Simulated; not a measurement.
**Σ57 (445) [1-10] symmetric tilt, annealed from start 2, in Si (diamond structure)**

Prepared with modified Tersoff potential of Kumagai et al. (Si.tersoff.mod) (LAMMPS): 40 ps at 1250 K, cooling over 40 ps and minimisation with the cell free along the normal, at the potential's lattice parameter; then scaled to the PBE one. Geometry as solved with the unnamed code with PBE, support functions at accuracy medium on the grid of 420 eV.

Geometry partly relaxed: the largest remaining force component is 0.125 eV/Å.

```xyz
576
Lattice="29.20 0.00 0.00 0.00 15.47 0.00 0.00 0.00 26.35" Properties=species:S:1:pos:R:3 pbc="T T T"
Si    29.07     0.20     1.65
Si     3.31     2.13     1.71
Si     1.00     2.13     2.51
Si     0.81     2.14     4.96
Si     8.07     0.28    26.75
Si     6.90     0.23     2.44
Si     4.44     0.22     2.66
Si     4.16     0.21     5.10
Si     1.86     0.21     5.85
Si     1.59     0.20     8.29
Si     9.44     2.23    26.53
Si    10.42     2.18     3.09
Si     7.95     2.17     3.35
Si     7.55     2.15     5.64
Si     5.19     2.15     6.04
Si     4.89     2.14     8.43
Si     2.63     2.14     9.18
Si     2.48     2.14    11.58
Si    11.55    13.85     1.09
Si    13.69     0.20     3.90
Si    11.34     0.24     4.07
Si    10.90     0.24     6.35
Si     8.54     0.22     6.53
Si     8.19     0.21     8.81
Si     5.91     0.21     9.33
Si     5.82     0.21    11.69
Si     3.57     0.20    12.44
Si    16.36     2.06     2.01
Si    16.68     2.12     4.31
Si    14.47     2.15     4.94
Si    14.17     2.15     7.22
Si    11.85     2.20     7.23
Si    11.52     2.17     9.50
Si     9.20     2.15     9.61
Si     9.14     2.16    11.88
Si     6.89     2.14    12.52
Si    19.84     0.17     2.20
Si    19.93     0.19     4.52
Si    17.67     0.18     5.14
Si    17.38     0.19     7.46
Si    15.10     0.21     8.20
Si    14.76     0.21    10.59
Si    12.27     0.23    10.67
Si    10.43     0.23    12.30
Si    10.68     0.20    14.61
Si    23.39     2.11     2.44
Si    23.35     2.12     4.79
Si    21.04     2.12     5.27
Si    20.80     2.12     7.58
Si    18.50     2.11     8.21
Si    18.23     2.12    10.51
Si    15.96     2.13    11.35
Si    16.41     2.12    13.69
Si    14.40     2.12    15.01
Si    26.80     0.19     2.46
Si    26.70     0.20     4.85
Si    24.46     0.19     5.59
Si    24.26     0.19     7.95
Si    21.93     0.19     8.27
Si    21.70     0.19    10.54
Si    19.42     0.18    11.08
Si    19.87     0.18    13.32
Si    27.74     2.13     5.75
Si    27.49     2.13     8.19
Si    25.23     2.13     8.95
Si    24.96     2.13    11.40
Si    22.56     2.12    11.58
Si    21.24     2.12    13.56
Si    28.53     0.20     9.09
Si    28.32     0.20    11.53
Si    26.02     0.20    12.36
Si     0.22     2.13    12.39
Si    14.89     0.19     1.82
Si    18.67     2.10     1.44
Si    22.22     0.18     1.68
Si    25.67     2.12     1.65
Si    29.07     4.07     1.65
Si     3.31     6.01     1.71
Si     0.99     6.01     2.51
Si     0.80     6.01     4.96
Si     8.02     4.12    26.81
Si     6.83     4.07     2.47
Si     4.40     4.07     2.67
Si     4.13     4.08     5.11
Si     1.85     4.07     5.86
Si     1.58     4.07     8.30
Si     9.43     6.17    26.85
Si    10.14     6.05     2.87
Si     7.78     6.03     3.41
Si     7.48     6.03     5.70
Si     5.13     6.01     6.08
Si     4.87     6.01     8.46
Si     2.62     6.01     9.19
Si     2.47     6.00    11.60
Si    11.65     2.40     1.06
Si    13.69     4.08     3.82
Si    11.30     4.19     3.90
Si    10.90     4.15     6.23
Si     8.54     4.10     6.51
Si     8.20     4.08     8.79
Si     5.92     4.08     9.32
Si     5.82     4.07    11.69
Si     3.57     4.07    12.44
Si    16.47     5.94     2.10
Si    16.72     5.97     4.38
Si    14.48     6.00     4.93
Si    14.17     6.00     7.21
Si    11.85     6.02     7.27
Si    11.52     6.01     9.53
Si     9.20     6.02     9.61
Si     9.14     6.02    11.88
Si     6.89     6.01    12.52
Si    19.87     4.03     2.20
Si    19.95     4.05     4.52
Si    17.70     4.03     5.18
Si    17.39     4.04     7.49
Si    15.11     4.07     8.20
Si    14.76     4.07    10.59
Si    12.27     4.08    10.68
Si    13.00     4.06    15.19
Si    10.43     4.09    12.31
Si    23.39     5.99     2.44
Si    23.35     5.99     4.79
Si    21.04     5.99     5.27
Si    20.80     5.99     7.58
Si    18.49     6.00     8.19
Si    18.23     6.00    10.50
Si    15.96     6.00    11.35
Si    16.41     5.99    13.69
Si    14.40     5.99    15.01
Si    26.80     4.06     2.46
Si    26.70     4.06     4.85
Si    24.46     4.06     5.59
Si    24.26     4.06     7.95
Si    21.94     4.06     8.27
Si    21.71     4.06    10.54
Si    19.43     4.06    11.07
Si    19.87     4.06    13.32
Si    27.74     6.00     5.75
Si    27.50     6.00     8.19
Si    25.23     6.00     8.95
Si    24.97     6.00    11.40
Si    22.56     5.99    11.58
Si    21.24     5.99    13.56
Si    28.53     4.07     9.10
Si    28.31     4.07    11.54
Si    26.02     4.06    12.36
Si     0.22     6.00    12.40
Si    15.08     4.03     1.83
Si    18.73     5.98     1.45
Si    22.24     4.05     1.68
Si    25.67     6.00     1.65
Si    29.07     7.94     1.65
Si     3.30     9.90     1.71
Si     0.99     9.88     2.51
Si     0.80     9.88     4.96
Si     7.95     8.05    26.79
Si     6.80     7.98     2.48
Si     4.38     7.96     2.68
Si     4.12     7.95     5.12
Si     1.84     7.94     5.87
Si     1.58     7.94     8.30
Si     9.26    10.04    26.54
Si    10.30     9.92     3.22
Si     7.86     9.91     3.38
Si     7.51     9.90     5.67
Si     5.16     9.88     6.07
Si     4.88     9.88     8.45
Si     2.62     9.87     9.19
Si     2.48     9.87    11.59
Si    11.34     7.84     0.36
Si    13.65     7.91     3.83
Si    11.26     7.90     3.92
Si    10.89     7.91     6.25
Si     8.53     7.96     6.52
Si     8.20     7.95     8.79
Si     5.91     7.94     9.33
Si     5.82     7.94    11.69
Si     3.57     7.94    12.44
Si    16.28     9.82     1.93
Si    16.66     9.83     4.24
Si    14.47     9.83     4.93
Si    14.17     9.85     7.21
Si    11.85     9.85     7.24
Si    11.52     9.86     9.51
Si     9.19     9.88     9.62
Si     9.14     9.88    11.88
Si     6.90     9.88    12.53
Si    19.86     7.93     2.20
Si    19.95     7.93     4.52
Si    17.69     7.93     5.15
Si    17.39     7.94     7.46
Si    15.10     7.93     8.20
Si    14.76     7.93    10.59
Si    12.27     7.94    10.68
Si    10.43     7.95    12.31
Si    10.68     7.93    14.61
Si    23.39     9.87     2.44
Si    23.35     9.87     4.79
Si    21.03     9.86     5.27
Si    20.80     9.86     7.57
Si    18.49     9.87     8.20
Si    18.23     9.87    10.50
Si    15.96     9.86    11.35
Si    16.41     9.86    13.69
Si    14.40     9.86    15.02
Si    26.80     7.94     2.46
Si    26.70     7.94     4.85
Si    24.46     7.93     5.59
Si    24.26     7.93     7.95
Si    21.94     7.93     8.27
Si    21.71     7.93    10.54
Si    19.43     7.93    11.07
Si    19.87     7.93    13.32
Si    27.74     9.87     5.75
Si    27.49     9.87     8.19
Si    25.23     9.87     8.95
Si    24.97     9.86    11.40
Si    22.56     9.86    11.58
Si    21.24     9.86    13.56
Si    28.52     7.94     9.10
Si    28.31     7.93    11.54
Si    26.02     7.93    12.36
Si     0.22     9.87    12.39
Si    15.01     7.78     1.84
Si    18.63     9.85     1.43
Si    22.24     7.93     1.68
Si    25.67     9.87     1.65
Si    29.07    11.81     1.65
Si     3.32    13.76     1.70
Si     1.00    13.75     2.51
Si     0.81    13.74     4.95
Si     7.91    11.95    26.74
Si     6.85    11.85     2.47
Si     4.41    11.83     2.68
Si     4.14    11.82     5.12
Si     1.85    11.81     5.86
Si     1.59    11.81     8.30
Si     9.38    13.80    26.50
Si    10.40    13.77     3.15
Si     7.94    13.77     3.36
Si     7.54    13.76     5.65
Si     5.18    13.75     6.05
Si     4.89    13.75     8.44
Si     2.63    13.74     9.18
Si     2.48    13.74    11.58
Si    11.38    10.07     1.15
Si    13.68    11.79     3.91
Si    11.32    11.83     4.12
Si    10.90    11.83     6.39
Si     8.54    11.83     6.54
Si     8.19    11.82     8.81
Si     5.91    11.81     9.34
Si     5.82    11.81    11.70
Si     3.57    11.81    12.44
Si    16.27    13.71     1.98
Si    16.67    13.72     4.27
Si    14.49    13.73     4.97
Si    14.18    13.74     7.24
Si    11.86    13.77     7.30
Si    11.53    13.76     9.55
Si     9.20    13.75     9.62
Si     9.15    13.75    11.88
Si     6.90    13.75    12.53
Si    19.82    11.79     2.19
Si    19.92    11.79     4.51
Si    17.65    11.77     5.10
Si    17.37    11.78     7.43
Si    15.10    11.79     8.20
Si    14.76    11.79    10.59
Si    12.27    11.80    10.67
Si    10.44    11.81    12.31
Si    10.68    11.80    14.61
Si    23.38    13.72     2.44
Si    23.34    13.73     4.79
Si    21.02    13.72     5.27
Si    20.79    13.73     7.57
Si    18.48    13.72     8.19
Si    18.22    13.72    10.49
Si    15.95    13.73    11.35
Si    16.40    13.72    13.69
Si    14.40    13.72    15.03
Si    26.80    11.81     2.46
Si    26.70    11.81     4.85
Si    24.46    11.80     5.59
Si    24.26    11.80     7.95
Si    21.93    11.80     8.27
Si    21.70    11.80    10.54
Si    19.42    11.80    11.08
Si    19.87    11.79    13.32
Si    27.75    13.74     5.75
Si    27.50    13.74     8.19
Si    25.23    13.73     8.95
Si    24.97    13.73    11.40
Si    22.57    13.73    11.58
Si    21.24    13.72    13.57
Si    28.53    11.80     9.09
Si    28.31    11.80    11.54
Si    26.02    11.80    12.36
Si     0.22    13.74    12.39
Si    14.87    11.77     1.83
Si    18.62    13.72     1.44
Si    22.21    11.79     1.68
Si    25.66    13.73     1.65
Si    29.06     0.20    25.56
Si     3.26     2.14    25.54
Si     0.97     2.13    24.71
Si     0.76     2.13    22.27
Si     6.74     0.22    24.77
Si     4.33     0.21    24.58
Si     4.06     0.20    22.13
Si     1.79     0.20    21.36
Si     1.54     0.20    18.93
Si     9.87     2.13    24.29
Si     7.59     2.16    23.74
Si     7.36     2.14    21.47
Si     5.03     2.14    21.14
Si     4.84     2.14    18.78
Si     2.59     2.13    18.03
Si     2.49     2.13    15.64
Si    12.88     0.34    26.86
Si    13.33     0.18    24.53
Si    11.06     0.19    23.70
Si    10.79     0.20    21.39
Si     8.49     0.21    20.76
Si     8.26     0.20    18.45
Si     5.94     0.20    17.97
Si     5.92     0.20    15.62
Si     3.64     0.20    14.83
Si    18.89     2.12    25.49
Si    17.05     2.10    23.88
Si    14.57     2.06    23.74
Si    14.19     2.10    21.37
Si    11.90     2.14    20.67
Si    11.61     2.13    18.34
Si     9.36     2.14    17.70
Si     9.48     2.13    15.38
Si     7.09     2.14    14.86
Si    20.17     0.18    25.06
Si    20.10     0.18    22.79
Si    17.77     0.17    22.74
Si    17.42     0.18    20.49
Si    15.11     0.16    20.42
Si    14.79     0.18    18.15
Si    12.60     0.19    17.48
Si    13.00     0.19    15.19
Si    23.49     2.12    24.86
Si    23.39     2.12    22.50
Si    21.11     2.11    21.98
Si    20.75     2.12    19.71
Si    18.39     2.11    19.56
Si    17.95     2.12    17.29
Si    15.60     2.10    17.08
Si    17.71     4.06    14.27
Si    26.81     0.20    24.75
Si    26.66     0.19    22.34
Si    24.41     0.19    21.61
Si    24.10     0.19    19.22
Si    21.74     0.18    18.82
Si    21.33     0.18    16.52
Si    18.87     0.18    16.34
Si    27.70     2.13    21.46
Si    27.42     2.13    19.03
Si    25.13     2.12    18.27
Si    24.84     2.13    15.83
Si    22.38     2.12    15.62
Si    28.48     0.20    18.13
Si    28.28     0.20    15.69
Si    25.95     0.19    14.88
Si     0.21     2.13    14.83
Si    22.41     0.19    25.70
Si    25.73     2.13    25.61
Si    29.07     4.07    25.56
Si     3.26     6.01    25.54
Si     0.97     6.00    24.71
Si     0.76     6.00    22.27
Si     6.71     4.07    24.82
Si     4.31     4.07    24.59
Si     4.06     4.07    22.14
Si     1.80     4.07    21.37
Si     1.55     4.07    18.93
Si     9.92     5.93    24.56
Si     7.64     5.98    23.85
Si     7.41     6.00    21.56
Si     5.07     6.00    21.18
Si     4.86     6.00    18.81
Si     2.61     6.00    18.05
Si     2.50     6.00    15.66
Si    13.25     4.32    26.75
Si    13.43     4.02    24.43
Si    11.10     4.04    23.75
Si    10.80     4.07    21.43
Si     8.51     4.07    20.78
Si     8.27     4.07    18.47
Si     5.95     4.07    17.98
Si     5.93     4.07    15.63
Si     3.64     4.07    14.84
Si    18.88     5.98    25.49
Si    17.05     5.97    23.86
Si    14.59     5.93    23.63
Si    14.20     5.96    21.30
Si    11.89     6.00    20.68
Si    11.61     6.00    18.35
Si     9.36     6.00    17.70
Si     9.48     6.00    15.38
Si     7.09     6.00    14.86
Si    20.17     4.05    25.05
Si    20.11     4.05    22.79
Si    17.79     4.04    22.73
Si    17.44     4.05    20.48
Si    15.13     4.02    20.38
Si    14.80     4.04    18.13
Si    12.60     4.06    17.48
Si    10.68     4.07    14.61
Si    23.49     5.99    24.86
Si    23.38     5.99    22.51
Si    21.11     5.99    21.98
Si    20.75     5.99    19.71
Si    18.39     5.99    19.56
Si    17.95     5.99    17.29
Si    15.60     5.99    17.10
Si    17.71     7.93    14.27
Si    26.81     4.06    24.75
Si    26.66     4.06    22.35
Si    24.40     4.06    21.61
Si    24.10     4.06    19.22
Si    21.74     4.05    18.82
Si    21.33     4.05    16.52
Si    18.87     4.05    16.34
Si    27.70     6.00    21.46
Si    27.42     6.00    19.03
Si    25.13     5.99    18.27
Si    24.84     5.99    15.83
Si    22.38     5.99    15.62
Si    28.48     4.06    18.13
Si    28.28     4.06    15.69
Si    25.95     4.06    14.88
Si     0.22     6.00    14.84
Si    22.41     4.06    25.70
Si    25.73     6.00    25.61
Si    29.07     7.94    25.56
Si     3.26     9.88    25.54
Si     0.97     9.87    24.71
Si     0.76     9.87    22.26
Si     6.70     7.94    24.78
Si     4.31     7.94    24.58
Si     4.06     7.94    22.13
Si     1.79     7.93    21.36
Si     1.54     7.93    18.93
Si     9.84     9.88    24.32
Si     7.57     9.87    23.74
Si     7.35     9.87    21.47
Si     5.03     9.87    21.13
Si     4.83     9.87    18.77
Si     2.59     9.87    18.03
Si     2.49     9.87    15.64
Si    13.39     6.81    26.78
Si    13.43     7.78    24.56
Si    11.07     7.89    23.92
Si    10.80     7.91    21.54
Si     8.52     7.93    20.81
Si     8.28     7.93    18.49
Si     5.96     7.93    17.99
Si     5.93     7.93    15.64
Si     3.64     7.94    14.84
Si    18.90     9.85    25.49
Si    17.04     9.85    23.91
Si    14.56     9.80    23.87
Si    14.18     9.83    21.46
Si    11.89     9.83    20.72
Si    11.61     9.84    18.38
Si     9.36     9.86    17.72
Si     9.49     9.86    15.39
Si     7.09     9.87    14.87
Si    20.17     7.92    25.05
Si    20.11     7.92    22.79
Si    17.78     7.92    22.74
Si    17.43     7.92    20.49
Si    15.12     7.93    20.42
Si    14.80     7.93    18.15
Si    12.60     7.93    17.48
Si    13.00     7.93    15.19
Si    23.49     9.86    24.86
Si    23.39     9.86    22.50
Si    21.11     9.86    21.98
Si    20.75     9.86    19.71
Si    18.39     9.86    19.57
Si    17.95     9.86    17.30
Si    15.60     9.86    17.10
Si    17.71    11.79    14.27
Si    26.81     7.93    24.75
Si    26.66     7.93    22.35
Si    24.40     7.93    21.61
Si    24.10     7.93    19.22
Si    21.74     7.92    18.82
Si    21.33     7.93    16.53
Si    18.87     7.93    16.34
Si    27.70     9.86    21.46
Si    27.42     9.86    19.03
Si    25.13     9.86    18.27
Si    24.84     9.86    15.83
Si    22.38     9.86    15.62
Si    28.48     7.93    18.13
Si    28.28     7.93    15.69
Si    25.95     7.93    14.88
Si     0.21     9.87    14.83
Si    22.42     7.92    25.70
Si    25.73     9.87    25.61
Si    29.07    11.81    25.56
Si     3.26    13.75    25.53
Si     0.97    13.74    24.71
Si     0.76    13.74    22.26
Si     6.67    11.83    24.73
Si     4.28    11.82    24.55
Si     4.05    11.81    22.11
Si     1.78    11.80    21.35
Si     1.54    11.80    18.92
Si     9.85    13.73    24.27
Si     7.57    13.75    23.71
Si     7.35    13.74    21.44
Si     5.03    13.74    21.12
Si     4.83    13.74    18.77
Si     2.59    13.74    18.03
Si     2.49    13.74    15.64
Si    12.86    11.88    26.88
Si    13.32    11.76    24.55
Si    11.05    11.79    23.70
Si    10.79    11.79    21.40
Si     8.49    11.80    20.76
Si     8.26    11.80    18.45
Si     5.94    11.80    17.97
Si     5.92    11.80    15.62
Si     3.63    11.80    14.84
Si    18.88    13.72    25.49
Si    17.02    13.72    23.90
Si    14.52    13.70    23.80
Si    14.17    13.71    21.42
Si    11.90    13.73    20.66
Si    11.61    13.73    18.33
Si     9.36    13.74    17.70
Si     9.48    13.73    15.37
Si     7.09    13.74    14.86
Si    20.17    11.79    25.06
Si    20.10    11.79    22.79
Si    17.77    11.78    22.75
Si    17.41    11.78    20.50
Si    15.10    11.76    20.47
Si    14.79    11.78    18.19
Si    12.60    11.78    17.50
Si    13.00    11.79    15.20
Si    23.49    13.73    24.86
Si    23.39    13.73    22.50
Si    21.11    13.72    21.98
Si    20.74    13.72    19.71
Si    18.38    13.72    19.57
Si    17.95    13.72    17.30
Si    15.59    13.71    17.11
Si    17.71     0.19    14.27
Si    26.82    11.80    24.75
Si    26.66    11.80    22.34
Si    24.41    11.79    21.61
Si    24.10    11.79    19.22
Si    21.74    11.79    18.82
Si    21.33    11.79    16.53
Si    18.87    11.79    16.34
Si    27.70    13.73    21.46
Si    27.42    13.73    19.02
Si    25.13    13.73    18.27
Si    24.84    13.73    15.83
Si    22.38    13.72    15.62
Si    28.47    11.80    18.12
Si    28.28    11.80    15.68
Si    25.95    11.80    14.88
Si     0.21    13.73    14.83
Si    22.41    11.79    25.70
Si    25.73    13.73    25.61
```
